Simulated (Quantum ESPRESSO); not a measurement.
Input and output of a self-consistent single point for Au (Fm-3m, 1 atom in the cell) (Quantum ESPRESSO)

Method of the run: PBE, GBRV 1.5 ultrasoft (PBE) pseudopotentials (plane waves; Quantum ESPRESSO 7.5).

This input was run:

```fortran
&CONTROL
 calculation = 'scf'
 prefix = 'au'
 outdir = './out'
 pseudo_dir = './'
 verbosity = 'high'
 tprnfor = .true.
 tstress = .true.
/
&SYSTEM
 ibrav = 2
 celldm(1) = 8.0008358500
 nat = 1
 ntyp = 1
 ecutwfc = 40
 ecutrho = 320
 occupations = 'smearing'
 smearing = 'gauss'
 degauss = 0.0099958
/
&ELECTRONS
 conv_thr = 1.0d-10
/
ATOMIC_SPECIES
Au   196.9666  au_pbe_v1.uspp.F.UPF
ATOMIC_POSITIONS {crystal}
Au    0.0000000000    0.0000000000    0.0000000000
K_POINTS {automatic}
13 13 13  0 0 0
```

Log, with long lists cut:

```
     G-vector sticks info
     --------------------
     sticks:   dense  smooth     PW     G-vecs:    dense   smooth      PW
     Sum         703     361    121                12339     4381     869

     bravais-lattice index     =            2
     lattice parameter (alat)  =       8.0008  a.u.
     unit-cell volume          =     128.0401 (a.u.)^3
     number of atoms/cell      =            1
     number of atomic types    =            1
     number of electrons       =        11.00
     number of Kohn-Sham states=           10
     kinetic-energy cutoff     =      40.0000  Ry
     charge density cutoff     =     320.0000  Ry
     scf convergence threshold =      1.0E-10
     mixing beta               =       0.7000
     number of iterations used =            8  plain     mixing
     Exchange-correlation= SLA  PW   PBE  PBE
                           (   1   4   3   4   0   0   0)

     crystal axes: (cart. coord. in units of alat)
               a(1) = (  -0.500000   0.000000   0.500000 )
               a(2) = (   0.000000   0.500000   0.500000 )
               a(3) = (  -0.500000   0.500000   0.000000 )

     reciprocal axes: (cart. coord. in units 2 pi/alat)
               b(1) = ( -1.000000 -1.000000  1.000000 )
               b(2) = (  1.000000  1.000000  1.000000 )
               b(3) = ( -1.000000  1.000000 -1.000000 )

     ./au_pbe_v1.uspp.F.UPF
     Pseudo is Ultrasoft + core correction, Zval = 11.0
     Using radial grid of  985 points,  7 beta functions with:
     Q(r) pseudized with  6 coefficients,  rinner =    1.900   1.900   1.900
                                                       1.900   1.900   1.900
                                                       1.900

     atomic species   valence    mass     pseudopotential
     Au               11.00   196.96660     Au( 1.00)

     48 Sym. Ops., with inversion, found

     point group O_h (m-3m)
     there are 10 classes
   Cartesian axes

     site n.     atom                  positions (alat units)
         1        Au     tau(   1) = (   0.0000000   0.0000000   0.0000000  )

   Crystallographic axes

     site n.     atom                  positions (cryst. coord.)
         1        Au     tau(   1) = (  0.0000000  0.0000000  0.0000000  )

     number of k points=    84  Gaussian smearing, width (Ry)=  0.0100
                       cart. coord. in units 2pi/alat
        k(    1) = (   0.0000000   0.0000000   0.0000000), wk =   0.0009103
        k(    2) = (  -0.0769231   0.0769231  -0.0769231), wk =   0.0072827
        k(    3) = (  -0.1538462   0.1538462  -0.1538462), wk =   0.0072827
   [... 81 lines left out ...]

     Dense  grid:    12339 G-vectors     FFT dimensions: (  36,  36,  36)

     Smooth grid:     4381 G-vectors     FFT dimensions: (  24,  24,  24)

     Initial potential from superposition of free atoms

     starting charge      10.9999, renormalised to      11.0000

     Self-consistent Calculation

     iteration #  1     ecut=    40.00 Ry     beta= 0.70
     Davidson diagonalization with overlap

---- Real-time Memory Report at c_bands before calling an iterative solver
           116 MiB given to the printing process from OS
            22 MiB allocation reported by mallinfo(arena+hblkhd)
------------------
     ethr =  1.00E-02,  avg # of iterations =  4.6

     Threshold (ethr) on eigenvalues was too large:
     Diagonalizing with lowered threshold

     Davidson diagonalization with overlap

---- Real-time Memory Report at c_bands before calling an iterative solver
           124 MiB given to the printing process from OS
            27 MiB allocation reported by mallinfo(arena+hblkhd)
------------------
     ethr =  5.87E-04,  avg # of iterations =  1.3

     total energy              =    -114.96108100 Ry
     estimated scf accuracy    <       0.06418420 Ry

     iteration #  2     ecut=    40.00 Ry     beta= 0.70
     Davidson diagonalization with overlap

---- Real-time Memory Report at c_bands before calling an iterative solver
           126 MiB given to the printing process from OS
            29 MiB allocation reported by mallinfo(arena+hblkhd)
------------------
     ethr =  5.83E-04,  avg # of iterations =  2.0

     total energy              =    -114.97916831 Ry
     estimated scf accuracy    <       0.03670359 Ry

     iteration #  3     ecut=    40.00 Ry     beta= 0.70
     Davidson diagonalization with overlap

---- Real-time Memory Report at c_bands before calling an iterative solver
           126 MiB given to the printing process from OS
            29 MiB allocation reported by mallinfo(arena+hblkhd)
------------------
     ethr =  3.34E-04,  avg # of iterations =  1.6

     total energy              =    -114.98652068 Ry
     estimated scf accuracy    <       0.00006831 Ry

   [... 2 blocks of this kind left out ...]

     iteration #  6     ecut=    40.00 Ry     beta= 0.70
     Davidson diagonalization with overlap

---- Real-time Memory Report at c_bands before calling an iterative solver
           126 MiB given to the printing process from OS
            29 MiB allocation reported by mallinfo(arena+hblkhd)
------------------
     ethr =  3.15E-08,  avg # of iterations =  2.0

     total energy              =    -114.98665456 Ry
     estimated scf accuracy    <       0.00000002 Ry

     iteration #  7     ecut=    40.00 Ry     beta= 0.70
     Davidson diagonalization with overlap

---- Real-time Memory Report at c_bands before calling an iterative solver
           126 MiB given to the printing process from OS
            29 MiB allocation reported by mallinfo(arena+hblkhd)
------------------
     ethr =  1.84E-10,  avg # of iterations =  3.9

     End of self-consistent calculation

          k = 0.0000 0.0000 0.0000 (   537 PWs)   bands (ev):

     4.5441   9.1558   9.1558   9.1558  10.4014  10.4014  27.9958  31.3702
    31.3702  31.3703

     occupation numbers
     1.0000   1.0000   1.0000   1.0000   1.0000   1.0000   0.0000   0.0000
     0.0000   0.0000

          k =-0.0769 0.0769-0.0769 (   534 PWs)   bands (ev):

     4.7307   9.1035   9.2145   9.2145  10.3776  10.3776  28.1591  30.1042
    31.5390  31.5390

     occupation numbers
     1.0000   1.0000   1.0000   1.0000   1.0000   1.0000   0.0000   0.0000
     0.0000   0.0000

   [... 82 blocks of this kind left out ...]

     the Fermi energy is    13.4439 ev

!    total energy              =    -114.98665459 Ry
     estimated scf accuracy    <          7.3E-11 Ry
     smearing contrib. (-TS)   =      -0.00028199 Ry
     internal energy E=F+TS    =    -114.98637260 Ry

     The total energy is F=E-TS. E is the sum of the following terms:
     one-electron contribution =       7.08443308 Ry
     hartree contribution      =       9.46796068 Ry
     xc contribution           =     -62.19997209 Ry
     ewald contribution        =     -69.33879427 Ry

     convergence has been achieved in   7 iterations

     Forces acting on atoms (cartesian axes, Ry/au):

     atom    1 type  1   force =     0.00000000    0.00000000    0.00000000

     Total force =     0.000000     Total SCF correction =     0.000000

          total   stress  (Ry/bohr**3)                   (kbar)     P=      -68.06
  -0.00046264   0.00000000   0.00000000          -68.06        0.00        0.00
   0.00000000  -0.00046264  -0.00000000            0.00      -68.06       -0.00
   0.00000000  -0.00000000  -0.00046264            0.00       -0.00      -68.06

   JOB DONE.
```

The run converged in 7 iterations.

The starting cell comes from a database of computed structures (which also holds hypothetical and non-ambient phases and stackings), without a prior relaxation at this level. Its lattice was rescaled by a random factor within 2.5 % of one. With a pressure of about -7 GPa the cell is away from its equilibrium volume at this level.
